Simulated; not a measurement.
SrTe (Pm-3m, No. 221, 2 atoms in the cell; start mp-10653; a measured phase of this formula has another space group)

Method: PBEsol (plane waves, PAW).

Run with plane-wave cutoff 520 eV, 8×8×8 k mesh, Fermi–Dirac smearing 0.01 eV, scalar-relativistic PAW data made under PBE.

Cell (relaxed with PBEsol):

SrTe has the cubic space group Pm-3m (No. 221), the CsCl type structure, Pearson symbol cP2. Lattice parameters: a = b = c = 4.0147 Å, α = β = γ = 90.00°. Sr on 1a has 8 Te at 3.477 Å (cubic). Te on 1b is coordinated by 8 Sr at 3.477 Å (cubic). (Neighbours: up to the widest gap in distance over summed covalent radii, below 1.35, at either atom; cation-cation and far metal-metal contacts left out.)

```yaml
band_gap: 0.31 eV
direct gap at Γ: 1.47 eV
```

Spin–orbit coupling is not included; with these elements it can move the gap by several tenths of an eV or more.

Computed values are for the static lattice.

A start named mp-… is a Materials Project structure, which need not be a measured phase.
